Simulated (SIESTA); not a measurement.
## How a calculation on Sr2MgGaSbO6 (P-1, 11 atoms in the cell) responds to its settings

```
Sr2MgGaSbO6
1.0
    5.50606     0.00000     0.00000
   -1.16980     5.95808     0.00000
   -1.96458    -2.21325     5.35463
Sr Mg Ga Sb O
2 1 1 1 6
Direct
  0.18082   0.76281   0.43604
  0.81918   0.23719   0.56396
  0.50000   0.00000   0.00000
  0.00000   0.00000   0.00000
  0.50000   0.50000   0.00000
  0.32802   0.07358   0.26124
  0.67198   0.92642   0.73876
  0.21146   0.12970   0.81112
  0.78854   0.87030   0.18888
  0.80166   0.35783   0.17751
  0.19834   0.64217   0.82249
```

Base run A: LDA PW92, numerical atomic orbitals DZP, PseudoDojo LDA standard norm-conserving potentials (rewritten from UPF to PSML) (SIESTA), self-consistent single point.

Its settings: XC.functional = LDA; XC.authors = PW92; potentials = PseudoDojo LDA standard; PAO.BasisSize = DZP; PAO.EnergyShift = 0.005 Ry; MeshCutoff = 400 Ry; kgrid.MonkhorstPack = 4 3 3; OccupationFunction = MP; OccupationMPOrder = 1; ElectronicTemperature = 1160.45 K; MaxSCFIterations = 150; SCF.Mixer.Method = Pulay; SCF.Mixer.Weight = 0.2; SCF.Mixer.History = 8; SCF.DM.Tolerance = 1.0E-04.

The starting cell comes from a database of computed structures (which also holds hypothetical and non-ambient phases and stackings), without a prior relaxation at this level. Spin-orbit coupling is off. The gap on the mesh is only the distance between the levels next to the Fermi level on the coarse 4 × 3 × 3 k-mesh. It is so small that a denser mesh could close it, so it doesn't show that the cell is an insulator. Values carry the incompleteness of an atom-centred basis. The basis of the alkali or alkaline-earth atoms may lack their empty d shell, which can raise the gap. In the base run, with a pressure of about -4 GPa the cell is away from its equilibrium volume at this level.

Runs:
- B: XC.functional: LDA → GGA; XC.authors: PW92 → PBEsol; pseudopotentials: PseudoDojo LDA standard → PseudoDojo PBEsol standard [GGA PBEsol]
- C: XC.functional: LDA → GGA; XC.authors: PW92 → RPBE; pseudopotentials: PseudoDojo LDA standard → PseudoDojo PBE standard [GGA RPBE]
- D: XC.functional: LDA → GGA; XC.authors: PW92 → revPBE; pseudopotentials: PseudoDojo LDA standard → PseudoDojo PBE standard [GGA revPBE]
- E: XC.functional: LDA → GGA; XC.authors: PW92 → BLYP; pseudopotentials: PseudoDojo LDA standard → PseudoDojo PBE standard [GGA BLYP]
- F: XC.functional: LDA → GGA; XC.authors: PW92 → WC; pseudopotentials: PseudoDojo LDA standard → PseudoDojo PBE standard [GGA WC]
- G: XC.functional: LDA → VDW; XC.authors: PW92 → LMKLL; pseudopotentials: PseudoDojo LDA standard → PseudoDojo PBE standard [VDW LMKLL]
- H: XC.functional: LDA → VDW; XC.authors: PW92 → BH; pseudopotentials: PseudoDojo LDA standard → PseudoDojo PBE standard [VDW BH]

| run | pressure (GPa) | largest force (eV/Å) | gap on the mesh (eV) |
|---|---|---|---|
| A | -3.66 | 0.308 | 0.138 |
| B | -0.14 | 0.310 | 0.127 |
| C | 6.50 | 0.438 | 0.137 |
| D | 5.72 | 0.414 | 0.137 |
| E | 6.80 | 0.578 | 0.153 |
| F | 0.16 | 0.324 | 0.130 |
| G | 8.28 | 0.761 | 0.153 |
| H | 1.20 | 0.403 | 0.123 |

Run H against A: The pressure goes from -3.66 to 1.20 GPa, the largest force goes from 0.308 to 0.403 eV/Å and the gap on the mesh goes from 0.138 to 0.123 eV.

Run B against A: The pressure goes from -3.66 to -0.14 GPa, the largest force hardly changes (0.308 to 0.310 eV/Å) and the gap on the mesh goes from 0.138 to 0.127 eV.
